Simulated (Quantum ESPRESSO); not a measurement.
**Quantum ESPRESSO run on NaH (Fm-3m, 2 atoms in the cell): self-consistent single point**

Computed with PBE, PseudoDojo standard norm-conserving (PBE) pseudopotentials (plane waves; Quantum ESPRESSO 7.5).

The input file:

```fortran
&CONTROL
    calculation = 'scf'
    prefix = 'nah'
    outdir = './work'
    pseudo_dir = './'
    tprnfor = .true.
    tstress = .true.
/
&SYSTEM
    ibrav = 2
    A = 4.76854400
    nat = 2
    ntyp = 2
    ecutwfc = 90
    occupations = 'smearing'
    smearing = 'gaussian'
    degauss = 0.00147
/
&ELECTRONS
    conv_thr = 1e-10
/
ATOMIC_SPECIES
Na    22.9898  Na.upf
H      1.0080  H.upf
ATOMIC_POSITIONS {crystal}
Na    0.00000000    0.00000000    0.00000000
H     0.50000000    0.50000000    0.50000000
K_POINTS {automatic}
10 10 10  0 0 0
```

Log, with long lists cut:

```
     G-vector sticks info
     --------------------
     sticks:   dense  smooth     PW     G-vecs:    dense   smooth      PW
     Sum        1015    1015    301                21187    21187    3479

     bravais-lattice index     =            2
     lattice parameter (alat)  =       9.0112  a.u.
     unit-cell volume          =     182.9338 (a.u.)^3
     number of atoms/cell      =            2
     number of atomic types    =            2
     number of electrons       =        10.00
     number of Kohn-Sham states=            9
     kinetic-energy cutoff     =      90.0000  Ry
     charge density cutoff     =     360.0000  Ry
     scf convergence threshold =      1.0E-10
     mixing beta               =       0.7000
     number of iterations used =            8  plain     mixing
     Exchange-correlation= PBE
                           (   1   4   3   4   0   0   0)

     crystal axes: (cart. coord. in units of alat)
               a(1) = (  -0.500000   0.000000   0.500000 )
               a(2) = (   0.000000   0.500000   0.500000 )
               a(3) = (  -0.500000   0.500000   0.000000 )

     reciprocal axes: (cart. coord. in units 2 pi/alat)
               b(1) = ( -1.000000 -1.000000  1.000000 )
               b(2) = (  1.000000  1.000000  1.000000 )
               b(3) = ( -1.000000  1.000000 -1.000000 )

     ./Na.upf
     Pseudo is Norm-conserving, Zval =  9.0
     Using radial grid of 1992 points,  4 beta functions with:

     ./H.upf
     Pseudo is Norm-conserving, Zval =  1.0
     Using radial grid of 1166 points,  3 beta functions with:

     atomic species   valence    mass     pseudopotential
     Na                9.00    22.98980     Na( 1.00)
     H                 1.00     1.00800     H ( 1.00)

     48 Sym. Ops., with inversion, found

   Cartesian axes

     site n.     atom                  positions (alat units)
         1        Na     tau(   1) = (   0.0000000   0.0000000   0.0000000  )
         2        H      tau(   2) = (  -0.5000000   0.5000000   0.5000000  )

     number of k points=    47  Gaussian smearing, width (Ry)=  0.0015
                       cart. coord. in units 2pi/alat
        k(    1) = (   0.0000000   0.0000000   0.0000000), wk =   0.0020000
        k(    2) = (  -0.1000000   0.1000000  -0.1000000), wk =   0.0160000
        k(    3) = (  -0.2000000   0.2000000  -0.2000000), wk =   0.0160000
   [... 44 lines left out ...]

     Dense  grid:    21187 G-vectors     FFT dimensions: (  40,  40,  40)

     Initial potential from superposition of free atoms

     starting charge       9.9937, renormalised to      10.0000

     Self-consistent Calculation

     iteration #  1     ecut=    90.00 Ry     beta= 0.70
     Davidson diagonalization with overlap
     ethr =  1.00E-02,  avg # of iterations =  5.1

     Threshold (ethr) on eigenvalues was too large:
     Diagonalizing with lowered threshold

     Davidson diagonalization with overlap
     ethr =  9.16E-04,  avg # of iterations =  1.0

     total energy              =     -92.60923143 Ry
     estimated scf accuracy    <       0.09149113 Ry

     iteration #  2     ecut=    90.00 Ry     beta= 0.70
     Davidson diagonalization with overlap
     ethr =  9.15E-04,  avg # of iterations =  2.0

     total energy              =     -92.62269725 Ry
     estimated scf accuracy    <       0.00110874 Ry

     iteration #  3     ecut=    90.00 Ry     beta= 0.70
     Davidson diagonalization with overlap
     ethr =  1.11E-05,  avg # of iterations =  3.2

     total energy              =     -92.62289291 Ry
     estimated scf accuracy    <       0.00006028 Ry

   [... 2 blocks of this kind left out ...]

     iteration #  6     ecut=    90.00 Ry     beta= 0.70
     Davidson diagonalization with overlap
     ethr =  5.10E-10,  avg # of iterations =  2.0

     total energy              =     -92.62290401 Ry
     estimated scf accuracy    <          2.8E-09 Ry

     iteration #  7     ecut=    90.00 Ry     beta= 0.70
     Davidson diagonalization with overlap
     ethr =  2.83E-11,  avg # of iterations =  2.0

     End of self-consistent calculation

          k = 0.0000 0.0000 0.0000 (  2685 PWs)   bands (ev):

   -49.2236 -21.1157 -21.1157 -21.1157  -2.7730  11.7266  16.9209  16.9209
    16.9209

          k =-0.1000 0.1000-0.1000 (  2682 PWs)   bands (ev):

   -49.2229 -21.1260 -21.1169 -21.1169  -2.5956  11.1311  14.7364  16.2849
    16.2849

   [... 45 blocks of this kind left out ...]

     the Fermi energy is     2.8682 ev

!    total energy              =     -92.62290401 Ry
     estimated scf accuracy    <          3.1E-11 Ry
     smearing contrib. (-TS)   =      -0.00000000 Ry
     internal energy E=F+TS    =     -92.62290401 Ry

     The total energy is F=E-TS. E is the sum of the following terms:
     one-electron contribution =     -70.66879433 Ry
     hartree contribution      =      36.43929715 Ry
     xc contribution           =     -14.49558737 Ry
     ewald contribution        =     -43.89781946 Ry

     convergence has been achieved in   7 iterations

     Forces acting on atoms (cartesian axes, Ry/au):

     atom    1 type  1   force =     0.00000000    0.00000000    0.00000000
     atom    2 type  2   force =     0.00000000    0.00000000    0.00000000

     Total force =     0.000000     Total SCF correction =     0.000000

          total   stress  (Ry/bohr**3)                   (kbar)     P=       10.30
   0.00007005   0.00000000   0.00000000           10.30        0.00        0.00
   0.00000000   0.00007005  -0.00000000            0.00       10.30       -0.00
   0.00000000  -0.00000000   0.00007005            0.00       -0.00       10.30

   JOB DONE.
```

The run converged in 7 iterations.

The starting cell comes from a database of computed structures (which also holds hypothetical and non-ambient phases and stackings), without a prior relaxation at this level. Its lattice was rescaled by a random factor within 2.5 % of one.
